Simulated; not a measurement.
Si on the Ti site in TiSi2 (Fddd) (start: the Ti site; 48-site cell, 4×5×4 shifted sampling), Ti-rich (Δμ(Si) = -0.13 eV, Δμ(Ti) = -1.42 eV, bounded by TiSi (Pnma); only phases computed here count, gases as isolated molecules at 0 K). Method: PBE, PAW (plane waves to 420 eV). In charge state 0 (not spin-polarised) the formation energy is 2.95 eV. The crystal has 2.35 × 10^22 Ti sites per cm³.

Task: Estimate the equilibrium concentration at 1100 K in the dilute limit, leaving out vibrational entropy and degeneracy.

Result: kT = 0.0948 eV; c = N exp(−E_f / kT) = 2.35 × 10^22 × exp(−31.1) ≈ 7 × 10^8 cm^-3. An error of 0.2 eV in E_f moves this by a factor of 8.
